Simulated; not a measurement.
The reference is a 16-atom supercell of CdO in the rock salt structure (space group Fm-3m, No. 225; a = 4.706 Å) at its relaxed geometry.

Computed with r2SCAN (PAW; 500 eV plane waves; spin-orbit coupling left out).

One neutral defect a cell, atoms relaxed at fixed cell.

One change was made to it. Results:

```json
[
 {"quantity": "largest displacement of a host atom from its site in the perfect cell", "base": "–", "after": "0.04 Å"},
 {"quantity": "pressure", "base": "0.00 GPa", "after": "-0.56 GPa"}
]
```

**Question.** Name the change that was made.
(A) Li interstitial (started 1.84 Å from the nearest host atom)
(B) O vacancy
(C) In on a Cd site, symmetric start

**Answer.** B, O vacancy. For comparison, the pressure in the other runs: Li interstitial (started 1.84 Å from the nearest host atom) gives 7.9 GPa; In on a Cd site, symmetric start gives 1.7 GPa.

The cell is small, so the values are those of an ordered compound at a high defect concentration; dilute-limit values will differ. The mesh was chosen for an insulator and is coarse for the gapless case. Defects with a symmetric start kept the site's symmetry and may sit on a saddle; the others started slightly shaken. The final runs are not spin-polarised.
